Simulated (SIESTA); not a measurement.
Checking a run of SIESTA on MnV2O6 (C2/m, 9 atoms in the cell). The aim is a self-consistent single point with DFT, LDA PW92, numerical atomic orbitals DZP, PseudoDojo LDA standard norm-conserving potentials (rewritten from UPF to PSML).

The input file:

```
# files in the folder: Mn.psml V.psml O.psml (PseudoDojo LDA standard)
SystemName  MnV2O6
SystemLabel siesta

NumberOfAtoms                9
NumberOfSpecies              3
%block ChemicalSpeciesLabel
  1 25 Mn
  2 23 V
  3 8 O
%endblock ChemicalSpeciesLabel
LatticeConstant              1.0 Ang
%block LatticeVectors
     4.644500000   -1.767500000    0.000000000
     4.644500000    1.767500000    0.000000000
    -2.603348000    0.000000000    6.241855000
%endblock LatticeVectors
AtomicCoordinatesFormat      Ang
%block AtomicCoordinatesAndAtomicSpecies
     0.000000000    0.000000000    0.000000000  1
     6.601096765   -0.000000000    2.199629702  2
     0.084555235   -0.000000000    4.042225298  2
     5.801144967    0.000000000    0.723430995  3
     0.884507033   -0.000000000    5.518424006  3
     8.218652837    0.000000000    1.800150982  3
    -1.533000837    0.000000000    4.441704018  3
     4.977348828    0.000000000    3.520406220  3
     1.708303172   -0.000000000    2.721448780  3
%endblock AtomicCoordinatesAndAtomicSpecies

XC.functional                LDA
XC.authors                   PW92
PAO.BasisSize                DZP
PAO.EnergyShift              0.01 Ry
MeshCutoff                   350 Ry
%block kgrid.MonkhorstPack
    4   0   0  0.0
    0   4   0  0.0
    0   0   3  0.0
%endblock kgrid.MonkhorstPack
OccupationFunction           FD
ElectronicTemperature        2.0 eV
Spin                         polarized
%block DM.InitSpin
  1 +4.00
  2 +2.00
  3 +2.00
  4 +0.00
  5 +0.00
  6 +0.00
  7 +0.00
  8 +0.00
  9 +0.00
%endblock DM.InitSpin

MaxSCFIterations             150
SCF.Mixer.Method             Pulay
SCF.Mixer.Weight             0.1
SCF.Mixer.History            6
SCF.DM.Tolerance             1.0E-04
Diag.ParallelOverK           true
WriteForces                  true
Charge.Mulliken              end
```

Log, with long lists cut:

```
reinit: Reading from file input.fdf

reinit: System Name: MnV2O6
reinit: System Label: siesta

NOTE on units for spin output:
{S} is the spin magnetic moment, in units of the Bohr magneton,
assuming a g-factor for the electron spin of exactly 2.
   [... lines left out ...]
diag: Absolute tolerance                            =  0.100E-15
diag: Orthogonalization factor                      =  0.100E-05
diag: Memory factor                                 =  1.0000

superc: Internal auxiliary supercell:     7 x     7 x     3  =     147
superc: Number of atoms, orbitals, and projectors:   1323  19845  19404

                        Single-point calculation

superc: Internal auxiliary supercell:     7 x     7 x     3  =     147
superc: Number of atoms, orbitals, and projectors:   1323  19845  19404

outcell: Unit cell vectors (Ang):
        4.644500   -1.767500    0.000000
        4.644500    1.767500    0.000000
       -2.603348    0.000000    6.241855

outcell: Cell vector modules (Ang)   :    4.969450    4.969450    6.763000
outcell: Cell angles (23,13,12) (deg):    111.0860    111.0860     41.6694
outcell: Cell volume (Ang**3)        :    102.4807
new_DM -- step:     1
Initializing Density Matrix...

Attempting to read DM from file... Failed...
DM filled with atomic data (user-defined):

InitMesh: MESH = 50 x 50 x 90 = 225000
InitMesh: Mesh cutoff (required, used) =   350.000   376.024 Ry

stepf: Fermi-Dirac step function
        iscf     Eharris(eV)        E_KS(eV)     FreeEng(eV)     dDmax    Ef(eV) dHmax(eV)
   scf:    1    -9425.468494    -9582.585102    -9623.880419  0.712301 -3.833333 54.056322
     spin moment: {S} , |S| = {        0.0        0.0    2.34877 }     2.34877
   scf:    2    -9612.936970    -9639.298122    -9685.475995  0.270890 -4.732382 14.053225
     spin moment: {S} , |S| = {        0.0        0.0    2.53013 }     2.53013
   scf:    3    -9645.846379    -9645.720937    -9694.609288  0.059947 -4.767299  5.688613
   [... lines left out ...]
     spin moment: {S} , |S| = {        0.0        0.0    0.00301 }     0.00301
   scf:   19    -9644.625331    -9644.626513    -9698.096062  0.000303 -5.072468  0.002076
     spin moment: {S} , |S| = {        0.0        0.0    0.00081 }     0.00081
   scf:   20    -9644.625127    -9644.625820    -9698.096063  0.000079 -5.072531  0.001563
     spin moment: {S} , |S| = {        0.0        0.0    0.00208 }     0.00208
   scf:   21    -9644.625651    -9644.625736    -9698.096064  0.000031 -5.072562  0.000957
     spin moment: {S} , |S| = {        0.0        0.0    0.00192 }     0.00192
SCF Convergence by DM+H criterion
max |DM_out - DM_in|         :     0.0000312175
max |H_out - H_in|      (eV) :     0.0009574575
SCF cycle converged after 21 iterations

Using DM_out to compute the final energy and forces

siesta: E_KS(eV) =            -9644.6257

siesta: E_KS - E_eggbox =     -9644.6257

siesta: Atomic forces (eV/Ang):
     1   -0.000000   -0.000000   -0.000000
     2   -2.196323    0.000000    5.280798
     3    2.196323   -0.000000   -5.280798
     4   -3.195465   -0.000000   -5.427935
     5    3.195465    0.000000    5.427935
     6    6.468066    0.000000   -1.931551
     7   -6.468066   -0.000000    1.931551
     8   -0.298390    0.000000   -0.527221
     9    0.298390   -0.000000    0.527221
   Tot    0.000000   -0.000000   -0.000000
   [... lines left out ...]
siesta: FreeEng =     -9698.096064
siesta: Cell volume =        102.480695 Ang**3
siesta:         287.25088061         10.77453636  kBar
   [... lines left out ...]
     3     0.776534   12.223466   -0.000234  V
     4    -0.317628    6.317628    0.000132  O
     5    -0.317628    6.317628    0.000132  O
     6    -0.300884    6.300884    0.000148  O
     7    -0.300884    6.300884    0.000148  O
     8    -0.420959    6.420959    0.000175  O
     9    -0.420959    6.420959    0.000175  O
 Total    -0.000000                0.001918
```

**Question.** Is this run sound? If not, what is wrong?

**Answer.** The run is not sound. The fault is a smearing width that is far too large. A width of many tenths of an electronvolt moves electrons far across the Fermi level or the gap, and the free energy and its derivatives carry a large smearing term. To fix it, use a width small against the gap or band features. The run converged in 21 iterations without an error; against the sound input the free energy goes down by 2.99 eV/atom, the pressure goes from -9.11 to 28.73 GPa, the largest force goes from 1.024 to 6.750 eV/Å, no clean gap remains on the mesh (levels overlap or are partly filled), against 0.59 eV before and the size of the net moment goes from 0.55 to 0.00 μB/atom.

The sound input it was made from differs as follows (other fixes are possible):
```diff
-ElectronicTemperature        2.0 eV
+ElectronicTemperature        0.1 eV
```

With that input, the run converged in 21 iterations: free energy E − TS -9671.1473 eV; top of the valence band (on the code's own zero) -5.59 eV; gap on the k-point mesh 0.59 eV; pressure -9.11 GPa; largest force (vector length) 1.024 eV/Å (DFT, LDA PW92, numerical atomic orbitals DZP, PseudoDojo LDA standard norm-conserving potentials (rewritten from UPF to PSML)).

On the sound input: the starting cell comes from a database of published, mostly measured structures (it also holds non-ambient and calculated ones), without a prior relaxation at this level. With one magnetic atom in the cell only a parallel order is possible. Values carry the incompleteness of an atom-centred basis. With a pressure of about -9 GPa the cell is away from its equilibrium volume at this level. Forces in this geometry exceed 1 eV/Å.
